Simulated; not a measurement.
**A constructed model of the (111) surface of fcc Ir, p(2x2) surface alloy, In on one Ir site of the top plane (bottom of the slab: a bare face, its two planes held)**

Calculation: PBE (plane waves to 420 eV, PAW).

Set-up: 24 atoms, 11.2 Å thick at the start; mesh 8x8x1; 0.1 eV smearing; dipole correction on; 8 atoms held, the rest relaxed; symmetry of the start imposed; no spin, no spin-orbit, no U. It is one candidate, not shown to be the stable structure of the face.

| Quantity | Value |
|---|---|
| work function of the top face | 4.71 eV |
| energy released by relaxation | 0.77 eV |
| cost | very roughly 12 core-minutes |
